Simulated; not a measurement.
# Migration barriers: interstitial B in 4H silicon carbide, charge state +3

Consider interstitial B in 4H silicon carbide, charge state +3. The numbers are results of PBE, PAW (plane waves to 420 eV), not measurements.

Settings: 72 host sites, the relaxed PBE lattice, the Γ point alone, smearing 0.01 eV, spin-restricted, no image-charge correction. Static, classical nuclei. The charge state is imposed; whether it is stable for some Fermi level was not computed. Sites that were not tried may lie lower.

Barriers and site energies: single points on a 2×2×2 k-point mesh shifted by half a step along c at the bands' geometries (they differ from the bands' own by up to 0.12 eV, and are uncertain by about as much).

| Route | Start site over the lowest site run (eV) | Hop (Å) | Forward barrier (eV) | Backward barrier (eV) | Neighbours at the start | Neighbours at the saddle | Saddle order | Forward, on the band's own sampling (eV) |
|---|---|---|---|---|---|---|---|---|
| a direct jump of one B atom | 0.14 | 2.75 | 1.45 | 1.58 | 2 C at 1.60, C at 1.62; Si at 2.15, 2 Si at 2.16 Å | C at 1.46, C at 1.59, C at 2.14; Si at 1.96 Å | inconclusive | 1.46 |
| a direct jump of one B atom | 0.14 | 2.81 | 1.45 | 1.45 | 2 C at 1.60, C at 1.62; Si at 2.15, 2 Si at 2.16 Å | C at 1.46, C at 1.59, C at 2.14; Si at 1.96 Å | inconclusive | 1.46 |
| a direct jump of one B atom | 0.00 | 2.70 | 2.85 | 2.58 | 4 C at 1.74 Å | 2 C at 1.63, C at 1.89; Si at 1.79, 2 Si at 2.20 Å | inconclusive, on a symmetry element | 2.76 |
| a direct jump of one B atom | 0.14 | 2.38 | 2.76 | 2.76 | 2 C at 1.60, C at 1.62; Si at 2.15, 2 Si at 2.16 Å | C at 1.62, 2 C at 1.81; Si at 1.81, Si at 2.19 Å | first order | 2.88 |

Paths come from climbing-image nudged elastic band runs. The first two routes have the same barrier and the same neighbours at the saddle, so they may share one saddle point and needn't be two separate elementary hops. A band can be held on a symmetry element, so unchecked saddle points there may be too high.

The whole set of runs took around 3 core-hours (rough).
